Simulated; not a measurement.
Worked example: self-consistent single point of Ti₃Ga (P3m1, 8 atoms in the cell) in the unnamed code.

Computed with PBEsol, default PAW files made with PBE (plane waves; the unnamed code).

```xyz
8
Lattice="5.7153 0.0000 0.0000 -2.8577 4.9496 0.0000 0.0000 0.0000 4.6420" Properties=species:S:1:pos:R:3 pbc="T T T"
Ti     0.0000     1.6888     3.4815
Ti     2.8577     3.2608     1.1605
Ti     4.2528     0.8444     1.1605
Ti    -1.3951     4.1052     3.4815
Ti     1.3951     4.1052     3.4815
Ti     1.4625     0.8444     1.1605
Ga     2.8577     1.6499     3.5315
Ga     0.0000     3.2997     1.1605
```

Reference input (self-consistent single point, DFT, PBEsol, plane waves, default PAW files made with PBE): basis.ecutwfc = 30.9 Ry; kpoints.mp_grid.grid = 5 5 5; hamiltonian.xc = pbesol; hamiltonian.pseudopotentials = {kind: paw} (the program's default PAW files); scf.occupations.method = fermi_dirac; scf.occupations.width = 0.0073 Ry. This run's input differs from it in these lines:

Unnamed-code input:
```diff
@@ -18,3 +18,3 @@
 kpoints:
-  mp_grid: { grid: [5, 5, 5] }
+  mp_grid: { grid: [13, 13, 14] }
 hamiltonian:
@@ -23,3 +23,3 @@
 scf:
-  occupations: { method: fermi_dirac, width: 0.0073 Ry }
+  occupations: { method: fermi_dirac, width: 0.022 Ry }
 output:
```

The program printed (abridged):

```
SCF iter   1: F=—  HF=-22333.846631 eV  |F-HF|=—  |Δ(HF+E_count)|=         —  Δρ=4.51e-3  dr2=1.97e-2  ethr=1.77e-3  ⟨swp⟩=5.3  Hψ=59849  notcnv=0
all-band conjugate gradients solve this SCF's bands
preconditioner: auto → Kerker (q_TF=auto, 2.598 Å⁻¹)
SCF iter   2: F=—  HF=-22333.840968 eV  |F-HF|=—  |Δ(HF+E_count)|=   5.66e-3  Δρ=1.96e-3  dr2=4.70e-3  ethr=2.01e-5  ⟨swp⟩=2.0  Hψ=25192  notcnv=0
SCF iter   3: F=—  HF=-22333.840115 eV  |F-HF|=—  |Δ(HF+E_count)|=   8.52e-4  Δρ=6.83e-4  dr2=6.54e-4  ethr=4.79e-6  ⟨swp⟩=2.0  Hψ=23039  notcnv=0
SCF iter   4: F=—  HF=-22333.839915 eV  |F-HF|=—  |Δ(HF+E_count)|=   2.01e-4  Δρ=2.90e-4  dr2=1.53e-4  ethr=6.67e-7  ⟨swp⟩=2.0  Hψ=19697  notcnv=0
SCF iter   5: F=—  HF=-22333.839871 eV  |F-HF|=—  |Δ(HF+E_count)|=   4.40e-5  Δρ=6.13e-5  dr2=6.47e-6  ethr=1.56e-7  ⟨swp⟩=2.0  Hψ=23058  notcnv=0
SCF iter   6: F=—  HF=-22333.839816 eV  |F-HF|=—  |Δ(HF+E_count)|=   5.50e-5  Δρ=1.27e-5  dr2=2.95e-7  ethr=6.61e-9  ⟨swp⟩=2.2  Hψ=22869  notcnv=0
SCF iter   7: F=-22333.839816 eV  HF=-22333.839816 eV  |F-HF|=9.86e-9  |Δ(HF+E_count)|=   2.98e-8  Δρ=2.74e-6  dr2=1.22e-8  ethr=1.02e-10  ⟨swp⟩=4.6  Hψ=50191  notcnv=0
SCF 1 converged in 7 iterations: F = -22333.839816 eV  dr2 = 1.22e-8
Free energy (F): -22333.839816 eV
Internal energy: -22331.028473 eV  (E = F + TS)
E sigma→0 (E₀):  -22332.434144 eV
Entropy (-TS):   -2.811343 eV (-351.418 meV/atom)
Fermi energy:    13.329165 eV
--- Forces (eV/Å), atoms counted from 1 ---
  atom   1  Ti     0.00000000    -0.13804618     0.01757945
  atom   2  Ti     0.00000000     0.14534627     0.09804662
  atom   3  Ti     0.12587356    -0.07267313     0.09804662
  atom   4  Ti    -0.11955150     0.06902309     0.01757945
  atom   5  Ti     0.11955150     0.06902309     0.01757945
  atom   6  Ti    -0.12587356    -0.07267313     0.09804662
  atom   7  Ga    -0.00000000     0.00000000    -0.35995230
  atom   8  Ga     0.00000000     0.00000000     0.01306863
--- Stress (GPa, compression-positive) ---
       -3.175633       0.000000       0.000000
        0.000000      -3.175633      -0.000000
        0.000000      -0.000000      -2.934368
  P = ⅓ Tr σ = -3.0952 GPa (-30.952 kbar)
  The stress holds the Pulay correction. Without it, at fixed plane waves, as pw.x and ABINIT print it: P = -3.1143 GPa
```

The run converged in 7 iterations. Against the reference run the free energy drops by 149 meV/atom, the pressure goes from -4.88 to -3.10 GPa and the largest force moves little (0.357 to 0.360 eV/Å). Mesh and smearing width change together here. The free energy drops because the wider smearing makes the entropy term (-TS) far larger (-0.23 to -2.81 eV per cell), so the drop is no measure of k-mesh convergence.

The starting cell comes from a database of computed structures (which also holds hypothetical and non-ambient phases and stackings), without a prior relaxation at this level. Its lattice was rescaled by up to half a per cent. One atom was moved a little off its site on purpose. Spin polarisation is off. With a pressure of about -3 GPa at this wide smearing, and -4.88 GPa in the reference run, the cell is away from its equilibrium volume at this level. The unnamed code's pressure includes its estimate of the finite-basis (Pulay) stress.

Cost on one core of a shared machine: roughly 3 min.
